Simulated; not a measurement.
# A computed series for SiC: response to strain

Consider SiC in the zinc blende structure (space group F-43m, No. 216; a = 4.357 Å).

Strains are applied to the cell and any free atomic positions relax.

Computed with plane-wave PAW DFT at the PBEsol level (unnamed code 420 eV), scalar-relativistic without spin-orbit coupling.

Notes on the quantities. hole mass: degenerate bands, along [100].

```json
[
 {"change": "base", "smallest direct gap": "4.45 eV", "hole mass": "0.37, 0.59, 0.59 mₑ (at Γ)", "band gap": "1.24 eV", "volume per atom": "10.34 Å³"},
 {"change": "isotropic strain −2.50 %", "smallest direct gap": "4.53 eV", "hole mass": "0.41, 0.59, 0.59 mₑ (at Γ)", "band gap": "1.17 eV", "volume per atom": "9.58 Å³"},
 {"change": "isotropic strain −2.00 %", "smallest direct gap": "4.52 eV", "band gap": "1.19 eV", "volume per atom": "9.73 Å³"},
 {"change": "isotropic strain −1.00 %", "smallest direct gap": "4.49 eV", "band gap": "1.22 eV", "volume per atom": "10.03 Å³"},
 {"change": "isotropic strain −0.50 %", "smallest direct gap": "4.47 eV", "hole mass": "0.38, 0.59, 0.59 mₑ (at Γ)", "band gap": "1.23 eV", "volume per atom": "10.18 Å³"},
 {"change": "isotropic strain +0.50 %", "smallest direct gap": "4.44 eV", "hole mass": "0.36, 0.59, 0.59 mₑ (at Γ)", "band gap": "1.26 eV", "volume per atom": "10.49 Å³"},
 {"change": "isotropic strain +1.00 %", "smallest direct gap": "4.42 eV", "hole mass": "0.35, 0.58, 0.58 mₑ (at Γ)", "band gap": "1.27 eV", "volume per atom": "10.65 Å³"},
 {"change": "isotropic strain +1.50 %", "smallest direct gap": "4.41 eV", "hole mass": "0.35, 0.58, 0.58 mₑ (at Γ)", "band gap": "1.28 eV", "volume per atom": "10.81 Å³"},
 {"change": "isotropic strain +2.50 %", "smallest direct gap": "4.37 eV", "hole mass": "0.33, 0.58, 0.58 mₑ (at Γ)", "band gap": "1.30 eV", "volume per atom": "11.13 Å³"},
 {"change": "isotropic strain +3.00 %", "smallest direct gap": "4.35 eV", "hole mass": "0.32, 0.58, 0.58 mₑ (at Γ)", "band gap": "1.32 eV", "volume per atom": "11.30 Å³"}
]
```

Masses are band curvatures over ±0.01 Å⁻¹ around the edge. Whether these cells are dynamically stable was not tested.
